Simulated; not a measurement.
Cell and atoms of amorphous Nb16O40Li2:

```xyz
58
Lattice="9.4022 0.0000 0.0000 0.0000 9.4022 0.0000 0.0000 0.0000 9.4022" Properties=species:S:1:pos:R:3 pbc="T T T"
Nb     2.8559     7.4594     0.7314
Nb     6.1327     8.9121     3.2842
Nb     2.6963     5.4321     4.1948
Nb     7.8682     0.6620     0.1085
Nb     9.2055     3.1186     2.5822
Nb     5.8693     0.7567     6.4308
Nb     4.0048     7.6561     6.7902
Nb     9.2804     9.3329     4.8697
Nb     1.1583     4.5036     8.9540
Nb     9.3355     7.6805     8.2155
Nb     2.4016     2.3045     6.2101
Nb     5.9299     4.3469     6.7574
Nb     5.4625     3.4168     0.2634
Nb     6.3229     5.2669     3.2841
Nb     0.3922     6.3904     2.4775
Nb     2.9821     1.6121     2.2987
O      2.5609     7.7538     8.0729
O      2.5402     6.4790     2.3975
O      7.6353     7.7377     8.8147
O      7.3348     9.1589     1.7936
O      0.0812     4.7210     1.1602
O      5.0195     8.7499     5.3056
O      7.4857     3.6815     3.1218
O      6.0199     1.6183     0.1229
O      0.1709     0.1060     8.8886
O      4.8525     0.6114     2.6880
O      5.6280     7.1739     3.1037
O      6.0643     4.9290     1.2596
O      6.6504     5.2270     5.2096
O      4.1394     2.9305     1.4929
O      9.1534     8.0972     6.3544
O      0.3624     5.7460     7.8329
O      4.4307     4.9057     3.6218
O      2.8073     1.8595     4.0864
O      8.0026     6.2940     2.9428
O      1.5559     2.9882     7.8320
O      7.2987     0.1919     4.7991
O      9.3251     1.6188     3.6650
O      0.7051     7.2433     0.7175
O      2.8959     6.9214     5.3225
O      2.7493     4.0673     5.5902
O      1.1549     0.8947     5.8855
O      7.0589     4.1911     8.1416
O      5.0890     8.9585     7.7757
O      0.4938     8.1004     3.6468
O      4.5328     3.7412     8.0890
O      0.9437     4.6468     3.5658
O      4.9890     6.1705     7.1165
O      3.8927     1.4416     6.7317
O      4.6402     7.4924     0.5634
O      1.5610     2.5677     1.6000
O      2.6653     5.3625     9.3830
O      7.3837     0.8127     7.5296
O      5.9931     2.6184     5.9160
O      2.7563     9.3249     1.2833
O      8.4864     2.1832     0.9447
Li     6.2872     6.6337     0.2614
Li     4.8078     0.0507     0.2440
```

Level of theory: PBE, scalar-relativistic without spin-orbit coupling (plane waves to 420 eV, PAW). The usual formal charges leave 2 electrons over, so the level spacing at the Fermi energy parts defect or band states and needn't be the band gap.

Preparation: random packing, a CHGNet melt and quench, and a DFT relaxation. O atoms were pushed apart under 1.9 Å during the dynamics, to hinder bonds among them. The hot cell started wider than the set density and was brought back towards it in steps. It is the lowest in DFT energy of 2 quenches. It is a model cell: composition and starting density were chosen by hand, and all elements were melted together. No dispersion term was used. Its density started from a set value of 4.28 and ended at 4.28 g/cm³. The quench (nominally 210 K/ps over its main leg) was far faster than any real one, so the model tends to hold more defects than a real film. One small periodic cell is one sample of the glass; other quenches scatter about these values. The volume was held where the preparation left it, at a PBE pressure of 0.3 GPa. Stress components on the final sampling reach 2.4 GPa. On a 2×2×2 Γ-centred mesh force components of up to 0.32 eV/Å stay, since the relaxation ran on the zone centre alone.

Cut-offs for bonds: Nb-Nb 3.12 Å, Nb-O 2.52 Å, Nb-Li 2.99 Å, O-O 1.58 Å, O-Li 2.33 Å, Li-Li 2.86 Å. Two cations that share two anions don't count as bonded, nor two that share one unless they lie closer than Nb-Nb 3.04 Å, Nb-Li 2.91 Å, Li-Li 2.78 Å.

**Question.** Give the coordination numbers, mean bond lengths and angles.

**Answer.** 
| Property | Value |
|---|---|
| Mean coordination of Nb by anions | 5.31 (1 with 4, 9 with 5, 6 with 6) |
| Mean coordination of O | 2.30 (28 with 2, 12 with 3) |
| Mean coordination of Li by anions | 3.50 (1 with 3, 1 with 4) |
| Mean Nb-O bond | 1.986 Å (spread 0.133 Å, 85 counted) |
| Mean O-Li bond | 2.006 Å (spread 0.126 Å, 7 counted) |
| Bond angle at Nb | mean 105.5°, spread 27.5° |
| Bond angle at O | mean 128.9°, spread 23.7° |
| Bond angle at Li | mean 112.6°, spread 23.1° |

**Question.** List the pairs of like atoms that count as bonded by the rules above.

**Answer.** There are none by these rules.

**Question.** What Bader charges do the atoms carry, from a run on the zone centre alone?

**Answer.** Means (range): Nb +2.67 e (+2.48 to +2.74), O -1.11 e (-1.22 to -1.03), Li +0.90 e (+0.90 to +0.91).
```
atom  charge (e)
----  ----------
Nb1        +2.69
Nb2        +2.66
Nb3        +2.56
Nb4        +2.70
Nb5        +2.70
Nb6        +2.72
Nb7        +2.71
Nb8        +2.68
Nb9        +2.64
Nb10       +2.69
Nb11       +2.71
Nb12       +2.67
Nb13       +2.67
Nb14       +2.74
Nb15       +2.48
Nb16       +2.69
O17        -1.17
O18        -1.18
O19        -1.09
O20        -1.13
O21        -1.19
O22        -1.17
O23        -1.08
O24        -1.20
O25        -1.03
O26        -1.09
O27        -1.07
O28        -1.19
O29        -1.10
O30        -1.09
O31        -1.09
O32        -1.08
O33        -1.08
O34        -1.08
O35        -1.10
O36        -1.12
O37        -1.20
O38        -1.10
O39        -1.22
O40        -1.10
O41        -1.13
O42        -1.09
O43        -1.03
O44        -1.13
O45        -1.09
O46        -1.06
O47        -1.20
O48        -1.08
O49        -1.06
O50        -1.12
O51        -1.12
O52        -1.03
O53        -1.08
O54        -1.09
O55        -1.17
O56        -1.07
Li57       +0.91
Li58       +0.90
```
